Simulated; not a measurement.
Consider this model of amorphous Sn₂₄O₂₄. The frame is taken from the quench, at a set temperature of 300 K (mean kinetic temperature of the stretch 318 K), run with the CHGNet potential and a short-range wall. O atoms were pushed apart under 1.9 Å during the dynamics, to hinder bonds among them. The volume is set by the preparation, not predicted. It is a model cell: composition and starting density were chosen by hand, and all elements were melted together. The stretch lasted under a few ps.

```
CELL_PARAMETERS angstrom
      9.96703     0.00000     0.00000
      0.00000     9.96703     0.00000
      0.00000     0.00000     9.96703
ATOMIC_POSITIONS crystal
  Sn 0.65376 0.85736 0.34983
  Sn 0.27404 0.05220 0.85639
  Sn 0.60641 0.11599 0.65643
  Sn 0.93856 0.89434 0.78874
  Sn 0.32835 0.35074 0.61510
  Sn 0.11619 0.60682 0.62778
  Sn 0.60360 0.93718 0.02578
  Sn 0.66780 0.38269 0.89713
  Sn 0.47597 0.49355 0.32795
  Sn 0.78883 0.48365 0.45593
  Sn 0.99268 0.86228 0.38222
  Sn 0.05892 0.07799 0.11549
  Sn 0.64729 0.67648 0.67977
  Sn 0.74736 0.63778 0.12147
  Sn 0.23532 0.71543 0.16320
  Sn 0.39625 0.15782 0.29345
  Sn 0.39829 0.75168 0.86508
  Sn 0.34770 0.79626 0.55723
  Sn 0.88275 0.18204 0.83744
  Sn 0.73967 0.16464 0.26250
  Sn 0.29832 0.40817 0.02905
  Sn 0.06844 0.40228 0.32851
  Sn 0.96926 0.57776 0.94156
  Sn 0.01455 0.14915 0.53336
  O  0.67288 0.18246 0.85784
  O  0.97484 0.69031 0.77427
  O  0.38475 0.59837 0.02434
  O  0.99104 0.54722 0.45828
  O  0.14906 0.51916 0.17066
  O  0.08996 0.95869 0.92231
  O  0.28481 0.23452 0.45448
  O  0.36328 0.66058 0.32314
  O  0.75974 0.67040 0.32964
  O  0.86181 0.37288 0.27409
  O  0.52612 0.31049 0.62428
  O  0.86006 0.41686 0.82126
  O  0.58457 0.79149 0.17050
  O  0.82522 0.15999 0.64149
  O  0.05926 0.96703 0.62934
  O  0.84969 0.07157 0.12230
  O  0.37220 0.91428 0.72786
  O  0.07748 0.87874 0.19950
  O  0.38707 0.92225 0.98524
  O  0.43797 0.62618 0.70729
  O  0.38599 0.34667 0.21684
  O  0.55492 0.76952 0.51910
  O  0.90550 0.06800 0.37488
  O  0.59610 0.76834 0.86321
```

All values below come from PBE, scalar-relativistic without spin-orbit coupling (plane waves to 420 eV, PAW). Sampling: the zone centre alone; Fermi-Dirac width 0.02 eV; no spin polarisation.

Q: What static pressure (without the ions' kinetic part) does the frame have on this sampling and cutoff?

A: 2.80 GPa

Q: Which atoms bear the largest forces, and how large is the r.m.s. force component?

A: Sn17 (2.36 eV/Å along [-0.31, -0.62, 0.72]), Sn8 (2.29 eV/Å along [-0.62, 0.78, -0.11]), Sn14 (2.20 eV/Å along [-0.87, -0.37, 0.33]), Sn23 (1.91 eV/Å along [0.48, -0.87, 0.08]), O48 (1.89 eV/Å along [0.58, 0.50, 0.64]), O26 (1.75 eV/Å along [0.35, 0.25, -0.90]), Sn20 (1.63 eV/Å along [0.86, 0.41, 0.29]), O31 (1.56 eV/Å along [0.58, -0.63, -0.51]). The r.m.s. component is 0.70 eV/Å.
